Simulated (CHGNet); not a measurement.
**Antifluorite Li₂Se**

Computed with the machine-learned potential CHGNet 0.3.0 (trained on PBE and PBE+U data).

Cell: relaxed at this level.

- equilibrium lattice constant a: 5.998 Å
- volume per atom: 17.98 Å³/atom

Measured, for comparison: lattice constant a 6.002 Å, equilibrium volume per atom 18.02 Å³/atom (temperature not stated, no zero-point or thermal correction; as tabulated in Syrotyuk et al. (2015), arXiv:1510.06546). Computed (rounded) less measured: lattice constant a -0.1 %, equilibrium volume per atom -0.2 %.

A machine-learned potential is trained on density-functional data: it inherits that level's misses and adds fitting errors of its own.
